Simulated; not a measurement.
Given:

End structure of Li on the (111) surface of silicon (2x1 π-bonded chains, buckling started the other way; a constructed slab, bottom: 2 H on 2 bottom sites), one in a cell of 52 Å², started at the site 'over Si at depth 1.3 Å':

```yaml
crystal:
  lattice:
    - [7.73575, 0.00000, 0.00000]
    - [0.00000, 6.69935, 0.00000]
    - [0.00000, 0.00000, 31.00000]
  atoms:
    - { symbol: Si, position: [0.00000, 0.00000, 0.35909] }
    - { symbol: Si, position: [0.50000, 0.00000, 0.35909] }
    - { symbol: Si, position: [0.25000, 0.50000, 0.35909] }
    - { symbol: Si, position: [0.75000, 0.50000, 0.35909] }
    - { symbol: Si, position: [0.00000, 0.33333, 0.38456] }
    - { symbol: Si, position: [0.50000, 0.33333, 0.38456] }
    - { symbol: Si, position: [0.25000, 0.83333, 0.38456] }
    - { symbol: Si, position: [0.75000, 0.83333, 0.38456] }
    - { symbol: Si, position: [0.00000, 0.33718, 0.46036] }
    - { symbol: Si, position: [0.50000, 0.33718, 0.46036] }
    - { symbol: Si, position: [0.25000, 0.82915, 0.46124] }
    - { symbol: Si, position: [0.75000, 0.82915, 0.46124] }
    - { symbol: Si, position: [0.25000, 0.16598, 0.48307] }
    - { symbol: Si, position: [0.75000, 0.16598, 0.48307] }
    - { symbol: Si, position: [0.00000, 0.66697, 0.48922] }
    - { symbol: Si, position: [0.50000, 0.66697, 0.48922] }
    - { symbol: Si, position: [0.25000, 0.16252, 0.55789] }
    - { symbol: Si, position: [0.75000, 0.16369, 0.55786] }
    - { symbol: Si, position: [0.99922, 0.66587, 0.56763] }
    - { symbol: Si, position: [0.50078, 0.66587, 0.56763] }
    - { symbol: Si, position: [0.99994, 0.01235, 0.58687] }
    - { symbol: Si, position: [0.50006, 0.01235, 0.58687] }
    - { symbol: Si, position: [0.25000, 0.48512, 0.58906] }
    - { symbol: Si, position: [0.75000, 0.48442, 0.58978] }
    - { symbol: Si, position: [0.99833, 0.13608, 0.65940] }
    - { symbol: Si, position: [0.50167, 0.13608, 0.65940] }
    - { symbol: Si, position: [0.25000, 0.34926, 0.66099] }
    - { symbol: Si, position: [0.75000, 0.34984, 0.66160] }
    - { symbol: Si, position: [0.99854, 0.84559, 0.70644] }
    - { symbol: Si, position: [0.50146, 0.84559, 0.70644] }
    - { symbol: Si, position: [0.25000, 0.68887, 0.68227] }
    - { symbol: Si, position: [0.75000, 0.68427, 0.68524] }
    - { symbol: H, position: [0.00000, 0.00048, 0.31059] }
    - { symbol: H, position: [0.50000, 0.00048, 0.31059] }
    - { symbol: H, position: [0.25000, 0.49986, 0.31055] }
    - { symbol: H, position: [0.75000, 0.49986, 0.31055] }
    - { symbol: Li, position: [0.25000, 0.07142, 0.72989] }
```

Slab: 37 atoms, 12.2 Å thick at the start with caps and adatoms under the adsorbate (thin: gaps and levels are the slab's own); k 3x3x1, smearing 0.01 eV, dipole-corrected; 20 atoms held, the rest relaxed; symmetry of the start imposed; spin-polarised, ending with about 0.3 μB a cell, a value that depends on the mesh; orders that need a larger cell were not tried, no spin-orbit, no U, no dispersion correction. The slab shows no gap over 0.04 eV on its mesh. At the end it is bonded to 2 Si. In PBE this state lies 0.04 eV over the lowest of the starts that converged ('over Si at depth 1.3 Å #2').

A negative adsorption energy means that the adsorbate is more stable on the surface than in its reference.

Q: What is the computed change of the step from the bottom to the top vacuum level, against the clean slab (PBE)?

A: -0.94 eV

Q: What is the computed adsorption energy against an atom of bcc Li (PBE)?

A: -9.8 kcal/mol
